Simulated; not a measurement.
Input and output of a self-consistent single point for BaH2C2O5 (C2/m, 20 atoms in the cell) (unnamed code)

Level of theory: LDA (PW92), default PAW files made with PBE (plane waves; the unnamed code).

This input was run:

Unnamed-code input:
```yaml
crystal:
  lattice:
    - [4.97805000, -3.92465100, 0.00000000]
    - [4.97805000, 3.92465100, 0.00000000]
    - [-3.62593700, 0.00000000, 5.72460000]
  atoms:
    - { symbol: Ba, position_ang: [1.02508238, -0.00000000, 1.81298082] }
    - { symbol: Ba, position_ang: [5.30508062, 0.00000000, 3.91161918] }
    - { symbol: O, position_ang: [3.65734287, 2.61067785, 0.73332126] }
    - { symbol: O, position_ang: [2.67282013, 2.61067785, 4.99127874] }
    - { symbol: O, position_ang: [2.67282013, -2.61067785, 4.99127874] }
    - { symbol: O, position_ang: [3.65734287, -2.61067785, 0.73332126] }
    - { symbol: O, position_ang: [6.81510309, -1.33830599, 1.99445064] }
    - { symbol: O, position_ang: [-0.48494009, -1.33830599, 3.73014936] }
    - { symbol: O, position_ang: [-0.48494009, 1.33830599, 3.73014936] }
    - { symbol: O, position_ang: [6.81510309, 1.33830599, 1.99445064] }
    - { symbol: O, position_ang: [3.76554561, -0.00000000, 1.53075804] }
    - { symbol: O, position_ang: [2.56461739, -0.00000000, 4.19384196] }
    - { symbol: C, position_ang: [7.70759438, -0.79513429, 1.36817940] }
    - { symbol: C, position_ang: [-1.37743138, -0.79513429, 4.35642060] }
    - { symbol: C, position_ang: [-1.37743138, 0.79513429, 4.35642060] }
    - { symbol: C, position_ang: [7.70759438, 0.79513429, 1.36817940] }
    - { symbol: H, position_ang: [3.96995466, 0.73626453, 1.02413094] }
    - { symbol: H, position_ang: [2.36020834, 0.73626453, 4.70046906] }
    - { symbol: H, position_ang: [2.36020834, -0.73626453, 4.70046906] }
    - { symbol: H, position_ang: [3.96995466, -0.73626453, 1.02413094] }
kpoints:
  mp_grid:
    grid: [3, 3, 3]
hamiltonian:
  xc: lda
  pseudopotentials:
    kind: paw
scf:
  occupations:
    method: fermi_dirac
    width: 0.05
output:
  forces: true
  eigenvalues: true
  stress: true
```

The program printed (abridged):

```
WARN basis.ecutwfc = 420 eV, the default
WARN dft: RAYON_NUM_THREADS=1 ignored (pool sized by the plan → 1); use --threads N
Pseudopotentials: kind: paw
Pseudopotential: Ba, paw, valence charge 10
Pseudopotential: O, paw, valence charge 6
Pseudopotential: C, paw, valence charge 4
Pseudopotential: H, paw, valence charge 1
Crystal: 20 atoms, lattice volume = 223.684 Å³
Basis set: ecut = 420 eV, 4369 PW (Γ)
Bands: 70, of which v1, the nominal top of the filled ones, is band 50 counted from 1 (49 counted from 0)
Symmetry: 4 space group operations
Space group: C2/m (ITA 12), of the structure as read, at distance tolerance 6.1e-5 Å
k-points: 10 of 27
PAW frozen core: Ba, regenerated for the run's functional, and the local potential with it
PAW frozen core: O, regenerated for the run's functional, and the local potential with it
PAW frozen core: C, regenerated for the run's functional, and the local potential with it
Initial density: superposition of atomic densities (neutral atoms: chi_scale 0, normalization atom), corrected by the library's trained network
Initial wavefunctions: pseudopotential atomic-orbital guess
Eigensolver: davidson
Functional: x = slater, c = lda
SCF iter   1: F=—  HF=-18152.775087 eV  |F-HF|=—  |Δ(HF+E_count)|=         —  Δρ=1.14e-2  dr2=2.60e-1  ethr=1.77e-3  ⟨swp⟩=6.9  Hψ=3235  notcnv=0  defer=102
all-band conjugate gradients solve this SCF's bands
preconditioner: auto → Resta (q_TF=auto, 2.386 Å⁻¹)
SCF iter   2: F=—  HF=-18152.696465 eV  |F-HF|=—  |Δ(HF+E_count)|=   7.86e-2  Δρ=4.02e-3  dr2=3.07e-2  ethr=2.60e-4  ⟨swp⟩=2.0  Hψ=1140  notcnv=0  defer=149
SCF iter   3: F=—  HF=-18152.689570 eV  |F-HF|=—  |Δ(HF+E_count)|=   6.89e-3  Δρ=1.83e-3  dr2=6.84e-3  ethr=3.07e-5  ⟨swp⟩=2.0  Hψ=913  notcnv=0  defer=149
SCF iter   4: F=—  HF=-18152.688236 eV  |F-HF|=—  |Δ(HF+E_count)|=   1.33e-3  Δρ=5.19e-4  dr2=4.18e-4  ethr=6.84e-6  ⟨swp⟩=2.0  Hψ=842  notcnv=0  defer=149
SCF iter   5: F=—  HF=-18152.688271 eV  |F-HF|=—  |Δ(HF+E_count)|=   3.52e-5  Δρ=3.70e-4  dr2=2.59e-4  ethr=4.18e-7  ⟨swp⟩=2.4  Hψ=1039  notcnv=0  defer=149
SCF iter   6: F=—  HF=-18152.688225 eV  |F-HF|=—  |Δ(HF+E_count)|=   4.60e-5  Δρ=7.23e-5  dr2=1.09e-5  ethr=2.59e-7  ⟨swp⟩=2.0  Hψ=939  notcnv=0  defer=149
SCF iter   7: F=—  HF=-18152.688035 eV  |F-HF|=—  |Δ(HF+E_count)|=   1.90e-4  Δρ=3.10e-5  dr2=1.62e-6  ethr=1.09e-8  ⟨swp⟩=2.9  Hψ=1380  notcnv=0  defer=149
SCF iter   8: F=—  HF=-18152.688035 eV  |F-HF|=—  |Δ(HF+E_count)|=   1.82e-7  Δρ=8.43e-6  dr2=1.73e-7  ethr=1.62e-9  ⟨swp⟩=2.0  Hψ=991  notcnv=0  defer=149
SCF iter   9: F=-18152.688035 eV  HF=-18152.688035 eV  |F-HF|=8.35e-9  |Δ(HF+E_count)|=   2.03e-8  Δρ=3.66e-6  dr2=2.51e-8  ethr=1.00e-10  ⟨swp⟩=20.7  Hψ=5035  notcnv=0
SCF 1 converged in 9 iterations: F = -18152.688035 eV  dr2 = 2.51e-8
SCF converged after 9 iterations
Free energy (F): -18152.688035 eV
Harris-Foulkes:  -18152.688035 eV  (|F-HF|=8.35e-9)
Internal energy: -18152.688035 eV  (E = F + TS)
E sigma→0 (E₀):  -18152.688035 eV
Fermi energy:    5.921335 eV
--- Per-component energies (eV) ---
  E_band       = -466.757561
  E_kinetic    = 2516.015835
  E_local      = -5782.083694  (includes V_loc(G=0)·N_el)
  E_nonlocal   = 748.253738
  E_hartree    = 2009.715922
  E_xc         = -1279.670566
  E_vxc        = -1480.568874  (∫ρ·V_xc dr)
  E_paw        = -11964.265982  (= ΣΔE_a)
  E_vpaw       = -487.834263  (= ΣTr[D̂ρ^β])
  E_aug_tail   = 0.020428  (compensation charges beyond the density's cutoff)
  E_ewald      = -4402.459292
  E_core_change = 1.785576  (= ΣΔE_core)
  E_smearing   = -0.000000  (= −TS)
  E_closure    = 0.000000  (closes the sum)
  Σ components = -18152.688035   (vs F -18152.688035, Δ=0.00e0)
--- Forces (eV/Å), atoms counted from 1 ---
  atom   1  Ba    -0.23590256     0.00000000    -0.16777331
  atom   2  Ba     0.23590256     0.00000000     0.16777331
  atom   3  O      0.96582252    -0.67970695    -0.64393345
  atom   4  O     -0.96582252    -0.67970695     0.64393345
  atom   5  O     -0.96582252     0.67970695     0.64393345
  atom   6  O      0.96582252     0.67970695    -0.64393345
  atom   7  O     -1.62329822    -1.10028868     1.18900978
  atom   8  O      1.62329822    -1.10028868    -1.18900978
  atom   9  O      1.62329822     1.10028868    -1.18900978
  atom  10  O     -1.62329822     1.10028868     1.18900978
  atom  11  O     -1.33293156     0.00000000     3.62671402
  atom  12  O      1.33293156     0.00000000    -3.62671402
  atom  13  C      0.69685333     1.96984975    -0.54647656
  atom  14  C     -0.69685333     1.96984975     0.54647656
  atom  15  C     -0.69685333    -1.96984975     0.54647656
  atom  16  C      0.69685333    -1.96984975    -0.54647656
  atom  17  H      0.64954009     3.68131417    -1.83784396
  atom  18  H     -0.64954009     3.68131417     1.83784396
  atom  19  H     -0.64954009    -3.68131417     1.83784396
  atom  20  H      0.64954009    -3.68131417    -1.83784396
  max |Σ_I F_I| component: 6.66e-16 eV/Å
--- Stress (GPa, compression-positive) ---
        5.723949       0.000000      -5.758594
        0.000000       7.993530       0.000000
       -5.758594       0.000000       4.409996
  P = ⅓ Tr σ = 6.0425 GPa (60.425 kbar)
  The stress holds the Pulay correction. Without it, at fixed plane waves, as pw.x and ABINIT print it: P = 5.1020 GPa
--- Band table (eV; the first three rows and the last of 10) ---
  k-point 0: bands = ["-20.5075", "-20.4062", "-17.4544", "-17.2765", "-16.5764", "-16.5699", "-16.0520", "-15.9900", "-15.0795", "-15.0532", "-14.4315", "-14.4150", "-6.0790", "-6.0576", "-5.8978", "-5.8743", "-5.7647", "-5.5957", "-5.5004", [...]
  k-point 1: bands = ["-20.4809", "-20.4273", "-17.4326", "-17.3419", "-16.6580", "-16.4833", "-16.0421", "-15.9982", "-15.0620", "-15.0145", "-14.4847", "-14.3675", "-6.0631", "-6.0004", "-5.9389", "-5.8994", "-5.7622", "-5.7507", "-5.3760", [...]
  k-point 2: bands = ["-20.4810", "-20.4264", "-17.4475", "-17.3088", "-16.6457", "-16.5340", "-16.0364", "-15.9712", "-15.0862", "-15.0633", "-14.4029", "-14.3881", "-6.2651", "-6.1906", "-5.9787", "-5.8440", "-5.7640", "-5.6523", "-5.1751", [...]
  k-point 9: bands = ["-20.4642", "-20.4323", "-17.4870", "-17.3200", "-16.6490", "-16.5397", "-16.0279", "-15.9893", "-15.0578", "-15.0215", "-14.4114", "-14.3663", "-6.3204", "-6.1649", "-5.9090", "-5.9035", "-5.8141", "-5.6894", "-5.1900", [...]
```

The run converged in 9 iterations.

The starting cell comes from a database of published, mostly measured structures (it also holds non-ambient and calculated ones), without a prior relaxation at this level. Its lattice was rescaled by a random factor within 2.5 % of one. Forces in this geometry exceed 1 eV/Å. The pressure of about 6 GPa holds for these unrelaxed atoms: strained bonds inside the molecular units add to it, so it doesn't by itself tell how far the cell is from its relaxed volume. The unnamed code's pressure includes its estimate of the finite-basis (Pulay) stress. Without the estimate this run gives 5.10 GPa.
